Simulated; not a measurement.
Start of a relaxation of hcp Y (0 0 1) on wurtzite GaN (1 0 0) (film strained to the substrate, started from cuts of the bulks and a machine-learned relaxation; slabs Ga20N20 and Y12, which can lie off the formulas), prepared with a machine-learned potential:

```
CELL_PARAMETERS angstrom
      6.15213     0.00000    -0.04704
     -3.36748     5.48584     0.09882
      3.56832    -0.78221    25.60851
ATOMIC_POSITIONS crystal
  Ga 0.46005 0.36485 0.03008
  Ga 0.46090 0.97775 0.03519
  Ga 0.91946 0.68000 0.11061
  Ga 0.92088 0.18055 0.11107
  N  0.84325 0.61363 0.03819
  N  0.84247 0.12259 0.03897
  N  0.29388 0.36625 0.11325
  N  0.29360 0.86839 0.11358
  Ga 0.40160 0.68149 0.14719
  Ga 0.40168 0.18416 0.14810
  Ga 0.86673 0.94027 0.22011
  Ga 0.86861 0.44103 0.22022
  N  0.77846 0.87158 0.14802
  N  0.78034 0.37329 0.14832
  N  0.24307 0.62820 0.22025
  N  0.24157 0.12760 0.22055
  Ga 0.34915 0.94302 0.25615
  Ga 0.34883 0.44338 0.25617
  Ga 0.81324 0.19977 0.32812
  Ga 0.81319 0.69909 0.32818
  N  0.72455 0.13111 0.25586
  N  0.72451 0.63067 0.25588
  N  0.18832 0.88707 0.32858
  N  0.18853 0.38707 0.32862
  Ga 0.29684 0.20293 0.36411
  Ga 0.29496 0.70226 0.36421
  Ga 0.75751 0.45918 0.43709
  Ga 0.75840 0.95684 0.43615
  N  0.67130 0.39055 0.36425
  N  0.67033 0.88986 0.36391
  N  0.13686 0.14634 0.43620
  N  0.13491 0.64600 0.43643
  Ga 0.23939 0.46044 0.47361
  Ga 0.23743 0.95899 0.47385
  Ga 0.69699 0.76867 0.55252
  Ga 0.70010 0.15825 0.54799
  N  0.61512 0.64901 0.47114
  N  0.61521 0.14710 0.47094
  N  0.08560 0.40012 0.54558
  N  0.08642 0.90723 0.54625
  Y  0.24809 0.24889 0.59592
  Y  0.98775 0.61955 0.60318
  Y  0.58556 0.97164 0.65229
  Y  0.93589 0.87247 0.72521
  Y  0.51718 0.28963 0.75255
  Y  0.13218 0.46791 0.72317
  Y  0.09883 0.24324 0.85830
  Y  0.83985 0.61536 0.85482
  Y  0.48448 0.85316 0.81442
  Y  0.81972 0.84058 0.98140
  Y  0.46356 0.09869 0.92974
  Y  0.05957 0.46192 0.98974
```

The numbers are results of PBE (plane waves to 420 eV, PAW), not measurements. No spin–orbit coupling; the runs are not spin-polarised. Its k-point mesh 5×5×1, Fermi–Dirac width 0.05 eV.

Held fixed: cell quantities a, b, gamma; free forces relaxed under 0.04 eV/Å.

### Question
What does it relax into, and how much energy is released?

### Answer
The energy falls by 1.328 eV, and the end has space group P1.

```
CELL_PARAMETERS angstrom
      6.15175     0.00063    -0.08253
     -3.36677     5.48465     0.16616
      3.41993    -0.55740    25.55837
ATOMIC_POSITIONS crystal
  Ga 0.44848 0.40121 0.03972
  Ga 0.44621 0.98400 0.04027
  Ga 0.91322 0.69511 0.10845
  Ga 0.91327 0.19299 0.10838
  N  0.83726 0.63416 0.03527
  N  0.83379 0.14050 0.03532
  N  0.28971 0.38122 0.11165
  N  0.28905 0.88431 0.11205
  Ga 0.39786 0.69534 0.14635
  Ga 0.39670 0.19584 0.14867
  Ga 0.85986 0.94480 0.21850
  Ga 0.86212 0.44581 0.21837
  N  0.77348 0.88346 0.14558
  N  0.77426 0.38381 0.14585
  N  0.23820 0.63396 0.21925
  N  0.23545 0.13305 0.22041
  Ga 0.34236 0.94448 0.25590
  Ga 0.34235 0.44604 0.25594
  Ga 0.80654 0.19604 0.32738
  Ga 0.80664 0.69448 0.32734
  N  0.71952 0.13400 0.25482
  N  0.71958 0.63327 0.25480
  N  0.18271 0.88333 0.32848
  N  0.18262 0.38371 0.32849
  Ga 0.28871 0.19559 0.36480
  Ga 0.28668 0.69457 0.36492
  Ga 0.75227 0.44570 0.43692
  Ga 0.75369 0.94533 0.43461
  N  0.66556 0.38397 0.36402
  N  0.66429 0.88286 0.36289
  N  0.12841 0.13346 0.43740
  N  0.12709 0.63280 0.43778
  Ga 0.22980 0.44448 0.47492
  Ga 0.22978 0.94237 0.47485
  Ga 0.69626 0.73715 0.54353
  Ga 0.69442 0.15211 0.54300
  N  0.60951 0.63436 0.47161
  N  0.60923 0.13077 0.47122
  N  0.07731 0.38090 0.54799
  N  0.08062 0.89040 0.54807
  Y  0.26732 0.24181 0.59302
  Y  0.97877 0.59919 0.60331
  Y  0.60751 0.93042 0.64359
  Y  0.93668 0.87933 0.73457
  Y  0.56605 0.24875 0.74607
  Y  0.20630 0.50960 0.73353
  Y  0.14740 0.22937 0.84976
  Y  0.88062 0.59175 0.84877
  Y  0.51994 0.85481 0.83795
  Y  0.79164 0.85165 0.98002
  Y  0.46058 0.16902 0.93963
  Y  0.06918 0.49218 0.99025
```
